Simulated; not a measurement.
We consider zinc-blende NaCl (model structure), described by PBE-D4 (plane waves, PAW).

Settings: plane-wave cutoff 500 eV, 10×10×10 k mesh, gaussian smearing 0.02 eV, scalar-relativistic PAW data made under PBE.

Cell (relaxed at this level):

```xyz
2
Lattice="0.0000 3.0827 3.0827 3.0827 0.0000 3.0827 3.0827 3.0827 0.0000" Properties=species:S:1:pos:R:3 pbc="T T T"
Na     0.0000     0.0000     0.0000
Cl     1.5413     1.5413     1.5413
```

Question: What does this level give for the band gap?

Answer: 
- band gap = 4.95 eV (on the SCF k mesh)

Note: the relaxation could raise the start's symmetry but not lower it, so the cell can be a saddle point.

Computed values are for the static lattice.

A model structure was made by putting elements into a prototype or built by hand; it is no filed structure, need not be a known phase, and can be a saddle point held by its symmetry.
